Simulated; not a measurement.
A set of cells, compared by their work function (top / bottom face where they differ).

Cell A: a slab of Mg (hcp, P6₃/mmc) cut along (0001), 3 atoms, hexagonal cell of 3.19 Å (8.8 Å²), symmetry P-6m2 within 0.02 Å, 5.3 Å thick under 16 Å of vacuum, in-plane vectors held at the crystal's; planes from bottom to top: Mg × 3; all atoms within 0.5 Å of the crystal's sites, in a cell too small to show a reconstruction; spin state with PBE: run without spin, k-point mesh 16×16×1.
```xyz
3
Lattice="3.1950 0.0000 0.0000 -1.5975 2.7669 0.0000 0.0000 0.0000 21.2052" Properties=species:S:1:pos:R:3 pbc="T T T"
Mg     0.0000     1.8446     7.9478
Mg     1.5975     0.9223    10.6026
Mg     0.0000     1.8446    13.2574
```

Cell B: a slab of Mg (hcp, P6₃/mmc) cut along (0001), 6 atoms, hexagonal cell of 3.19 Å (8.8 Å²), symmetry P-3m1 within 0.02 Å, 13.1 Å thick under 16 Å of vacuum, in-plane vectors held at the crystal's; planes from bottom to top: Mg × 6; all atoms within 0.5 Å of the crystal's sites, in a cell too small to show a reconstruction; spin state with PBE: run without spin, k-point mesh 16×16×1.
```yaml
crystal:
  lattice:
    - [3.19498, 0.00000, 0.00000]
    - [-1.59749, 2.76694, 0.00000]
    - [0.00000, 0.00000, 29.01297]
  atoms:
    - { symbol: Mg, position: [0.33333, 0.66667, 0.27504] }
    - { symbol: Mg, position: [0.66667, 0.33333, 0.36549] }
    - { symbol: Mg, position: [0.33333, 0.66667, 0.45536] }
    - { symbol: Mg, position: [0.66667, 0.33333, 0.54464] }
    - { symbol: Mg, position: [0.33333, 0.66667, 0.63451] }
    - { symbol: Mg, position: [0.66667, 0.33333, 0.72496] }
```

Cell C: a slab of Mg (hcp, P6₃/mmc) cut along (0001), 9 atoms, hexagonal cell of 3.19 Å (8.8 Å²), symmetry P-6m2 within 0.02 Å, 20.8 Å thick under 16 Å of vacuum, in-plane vectors held at the crystal's; planes from bottom to top: Mg × 9; all atoms within 0.5 Å of the crystal's sites, in a cell too small to show a reconstruction; spin state with PBE: run without spin, k-point mesh 16×16×1.
```
Mg
1.0
    3.19498     0.00000     0.00000
   -1.59749     2.76694     0.00000
    0.00000     0.00000    36.82075
Mg
9
Direct
  0.33333   0.66667   0.21697
  0.66667   0.33333   0.28849
  0.33333   0.66667   0.35931
  0.66667   0.33333   0.42973
  0.33333   0.66667   0.50000
  0.66667   0.33333   0.57027
  0.33333   0.66667   0.64069
  0.66667   0.33333   0.71151
  0.33333   0.66667   0.78303
```

Cell D: a slab of Mg (hcp, P6₃/mmc) cut along (0001), 10 atoms, hexagonal cell of 3.19 Å (8.8 Å²), symmetry P-3m1 within 0.02 Å, 23.5 Å thick under 16 Å of vacuum, in-plane vectors held at the crystal's; planes from bottom to top: Mg × 10; all atoms within 0.5 Å of the crystal's sites, in a cell too small to show a reconstruction; spin state with PBE: run without spin, k-point mesh 16×16×1.
```yaml
crystal:
  lattice:
    - [3.19498, 0.00000, 0.00000]
    - [-1.59749, 2.76694, 0.00000]
    - [0.00000, 0.00000, 39.42334]
  atoms:
    - { symbol: Mg, position: [0.33333, 0.66667, 0.20238] }
    - { symbol: Mg, position: [0.66667, 0.33333, 0.26924] }
    - { symbol: Mg, position: [0.33333, 0.66667, 0.33550] }
    - { symbol: Mg, position: [0.66667, 0.33333, 0.40133] }
    - { symbol: Mg, position: [0.33333, 0.66667, 0.46712] }
    - { symbol: Mg, position: [0.66667, 0.33333, 0.53288] }
    - { symbol: Mg, position: [0.33333, 0.66667, 0.59867] }
    - { symbol: Mg, position: [0.66667, 0.33333, 0.66450] }
    - { symbol: Mg, position: [0.33333, 0.66667, 0.73076] }
    - { symbol: Mg, position: [0.66667, 0.33333, 0.79762] }
```

All numbers come from an electronic-structure code, plane waves with PAW, its PAW set soft_1, cutoff 420 eV. The structures are at rest with PBE, within the held lattices. Neutral cells; Fermi-Dirac smearing of at most 0.10 eV in the solids, energies taken to zero width. No structure search was made; lower ones may exist. Values are for these cell sizes. A dispersion term ran beside these levels; it doesn't touch the electrons. Vacuum level less Fermi level; the slabs are metallic.

Problem. Predict the work function (top / bottom face where they differ) (eV) of each cell with PBE.

Solution. 
```
system   PBE
------  ----
A       3.78
B       3.70
C       3.69
D       3.70
```

With PBE the work function is highest for A, the thinnest slab; B, C and D are too close to rank.
